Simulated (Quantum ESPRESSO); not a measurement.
**Quantum ESPRESSO run on Rb₃Ba (Fm-3m, 4 atoms in the cell): self-consistent single point**

Computed with PBEsol, PseudoDojo standard norm-conserving (PBESOL) pseudopotentials (plane waves; Quantum ESPRESSO).

The input file:

```fortran
&CONTROL
   calculation = 'scf'
   prefix = 'rb3ba'
   outdir = './tmp'
   pseudo_dir = './'
   tprnfor = .true.
   tstress = .true.
/
&SYSTEM
   ibrav = 0
   nat = 4
   ntyp = 2
   ecutwfc = 60
   occupations = 'smearing'
   smearing = 'fermi-dirac'
   degauss = 0.0036749
/
&ELECTRONS
   conv_thr = 1.0d-10
/
ATOMIC_SPECIES
Rb    85.4678  Rb.upf
Ba   137.3270  Ba.upf
ATOMIC_POSITIONS {angstrom}
Rb    2.7312970000    2.7312970000    2.7312970000
Rb    8.1938910000    8.1938910000    8.1938910000
Rb    5.4625940000    5.4625940000    5.4625940000
Ba    0.0000000000    0.0000000000    0.0000000000
K_POINTS {automatic}
4 4 4  0 0 0
CELL_PARAMETERS {angstrom}
   0.0000000000     5.4625940000     5.4625940000
   5.4625940000     0.0000000000     5.4625940000
   5.4625940000     5.4625940000     0.0000000000
```

Output (repeated stretches shortened):

```
     Message from routine setup:
     using ibrav=0 with symmetry is DISCOURAGED, use correct ibrav instead
     G-vector sticks info
     --------------------
     sticks:   dense  smooth     PW     G-vecs:    dense   smooth      PW
     Sum        3505    3505    955               137867   137867   19603

     bravais-lattice index     =            0
     lattice parameter (alat)  =      14.5987  a.u.
     unit-cell volume          =    2200.0035 (a.u.)^3
     number of atoms/cell      =            4
     number of atomic types    =            2
     number of electrons       =        37.00
     number of Kohn-Sham states=           23
     kinetic-energy cutoff     =      60.0000  Ry
     charge density cutoff     =     240.0000  Ry
     scf convergence threshold =      1.0E-10
     mixing beta               =       0.7000
     number of iterations used =            8  plain     mixing
     Exchange-correlation= PBESOL
                           (   1   4  10   8   0   0   0)

     crystal axes: (cart. coord. in units of alat)
               a(1) = (   0.000000   0.707107   0.707107 )
               a(2) = (   0.707107   0.000000   0.707107 )
               a(3) = (   0.707107   0.707107   0.000000 )

     reciprocal axes: (cart. coord. in units 2 pi/alat)
               b(1) = ( -0.707107  0.707107  0.707107 )
               b(2) = (  0.707107 -0.707107  0.707107 )
               b(3) = (  0.707107  0.707107 -0.707107 )

     ./Rb.upf
     Pseudo is Norm-conserving + core correction, Zval =  9.0
     Using radial grid of 2280 points,  6 beta functions with:

     ./Ba.upf
     Pseudo is Norm-conserving + core correction, Zval = 10.0
     Using radial grid of 1938 points,  8 beta functions with:

     atomic species   valence    mass     pseudopotential
     Rb                9.00    85.46780     Rb( 1.00)
     Ba               10.00   137.32700     Ba( 1.00)

     48 Sym. Ops., with inversion, found

   Cartesian axes

     site n.     atom                  positions (alat units)
         1        Rb     tau(   1) = (   0.3535534   0.3535534   0.3535534  )
         2        Rb     tau(   2) = (   1.0606602   1.0606602   1.0606602  )
         3        Rb     tau(   3) = (   0.7071068   0.7071068   0.7071068  )
         4        Ba     tau(   4) = (   0.0000000   0.0000000   0.0000000  )

     number of k points=     8  Fermi-Dirac smearing, width (Ry)=  0.0037
                       cart. coord. in units 2pi/alat
        k(    1) = (   0.0000000   0.0000000   0.0000000), wk =   0.0312500
        k(    2) = (   0.1767767   0.1767767  -0.1767767), wk =   0.2500000
        k(    3) = (  -0.3535534  -0.3535534   0.3535534), wk =   0.1250000
   [... 5 lines left out ...]

     Dense  grid:   137867 G-vectors     FFT dimensions: (  72,  72,  72)

     Initial potential from superposition of free atoms

     starting charge      36.9128, renormalised to      37.0000

     Self-consistent Calculation

     iteration #  1     ecut=    60.00 Ry     beta= 0.70
     Davidson diagonalization with overlap
     ethr =  1.00E-02,  avg # of iterations =  6.0

     Threshold (ethr) on eigenvalues was too large:
     Diagonalizing with lowered threshold

     Davidson diagonalization with overlap
     ethr =  1.52E-05,  avg # of iterations = 13.8

     total energy              =    -218.22383511 Ry
     estimated scf accuracy    <       0.00482351 Ry

     iteration #  2     ecut=    60.00 Ry     beta= 0.70
     Davidson diagonalization with overlap
     ethr =  1.30E-05,  avg # of iterations =  3.5

     total energy              =    -218.22505354 Ry
     estimated scf accuracy    <       0.00064377 Ry

     iteration #  3     ecut=    60.00 Ry     beta= 0.70
     Davidson diagonalization with overlap
     c_bands:  1 eigenvalues not converged
     ethr =  1.74E-06,  avg # of iterations =  9.4

     total energy              =    -218.22516365 Ry
     estimated scf accuracy    <       0.00004156 Ry

   [... 2 blocks of this kind left out ...]

     iteration #  6     ecut=    60.00 Ry     beta= 0.70
     Davidson diagonalization with overlap
     c_bands:  1 eigenvalues not converged
     ethr =  1.11E-10,  avg # of iterations =  8.8

     total energy              =    -218.22517561 Ry
     estimated scf accuracy    <          4.9E-09 Ry

     iteration #  7     ecut=    60.00 Ry     beta= 0.70
     Davidson diagonalization with overlap
     ethr =  1.33E-11,  avg # of iterations =  5.5

     End of self-consistent calculation

          k = 0.0000 0.0000 0.0000 ( 17153 PWs)   bands (ev):

   -27.3273 -25.7664 -25.7088 -25.7080 -12.4117 -12.4117 -12.4117  -9.8783
    -9.8783  -9.8783  -9.8229  -9.8229  -9.8229  -9.7853  -9.7853  -9.7853
     0.5122   3.2245   3.2245   3.2919   3.2919   3.2919   4.0359

          k = 0.1768 0.1768-0.1768 ( 17240 PWs)   bands (ev):

   -27.3272 -25.7663 -25.7088 -25.7081 -12.4119 -12.4119 -12.4119  -9.8829
    -9.8829  -9.8805  -9.8171  -9.8171  -9.8098  -9.7973  -9.7865  -9.7865
     0.8153   2.7904   3.2249   3.2249   3.4175   3.4175   3.4660

   [... 6 blocks of this kind left out ...]

     the Fermi energy is     2.7486 ev

!    total energy              =    -218.22517561 Ry
     estimated scf accuracy    <          5.1E-11 Ry
     smearing contrib. (-TS)   =      -0.00406443 Ry
     internal energy E=F+TS    =    -218.22111118 Ry

     The total energy is F=E-TS. E is the sum of the following terms:
     one-electron contribution =     -93.59701917 Ry
     hartree contribution      =      50.79419579 Ry
     xc contribution           =     -54.62649924 Ry
     ewald contribution        =    -120.79178856 Ry

     convergence has been achieved in   7 iterations

     Forces acting on atoms (cartesian axes, Ry/au):

     atom    1 type  1   force =    -0.00000000    0.00000000    0.00000000
   [... zero for the other atoms too ...]

     Total force =     0.000000     Total SCF correction =     0.000000

          total   stress  (Ry/bohr**3)                   (kbar)     P=       -1.13
  -0.00000765  -0.00000000  -0.00000000           -1.13       -0.00       -0.00
  -0.00000000  -0.00000765  -0.00000000           -0.00       -1.13       -0.00
  -0.00000000  -0.00000000  -0.00000765           -0.00       -0.00       -1.13

   JOB DONE.
```

The run converged in 7 iterations.

The starting cell comes from a database of computed structures (which also holds hypothetical and non-ambient phases and stackings), without a prior relaxation at this level. Its lattice was rescaled by a random factor within 2.5 % of one.

Cost on one core of a shared machine: roughly 30 s.
